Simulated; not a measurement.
The starting structures come from a database of crystals and need not be the phases stable at ambient conditions.

By PBEsol, the system below comes out a metal.

Consider the following.

```xyz
1
Lattice="4.4809 0.0000 0.0000 -2.2404 3.8805 0.0000 2.2404 1.2935 0.9146" Properties=species:S:1:pos:R:3 pbc="T T T"
Pt     0.0000     0.0000     0.0000
```

Space group of this cell: Im-3m, bcc (W type), a hypothetical phase here, since platinum is fcc at ambient conditions. The cell is taken as given; by PBEsol its mean pressure is -11.0 GPa.

Computed with PBEsol (plane waves, PAW).

The current runs along the normal of the first two printed vectors; no spin-orbit coupling. Scaled by the factor s: all lengths (ions clamped). The meshes follow the cell: 62×62×62 and 24×24 across at s = 0.98, 62×62×62 and 24×24 across at s = 1.00, 60×60×60 and 24×24 across at s = 1.02.

```csv
s,mean pressure (GPa),ballistic conductance per area (both spins) (× 10¹⁵ S/m²)
0.98,4.6,?
1.00,-11.0,1.69
1.02,-21.8,1.60
```

Question: Take the slope of the ballistic conductance per area (both spins) against ln s from the two given rows, extrapolate to s = 0.98, and say what the run there gives.

Answer: Slope = (1.60 − 1.69) / ln 1.02 = -4.54 × 10¹⁵ S/m². The line gives 1.69 + (-4.54) × ln 0.98 = 1.78 × 10¹⁵ S/m². The run gives 1.74 × 10¹⁵ S/m²: the conductance rises on compression, as the line says. The small gap to the line is within what rounding and the 24×24 mesh can make, so it shows no real curvature.
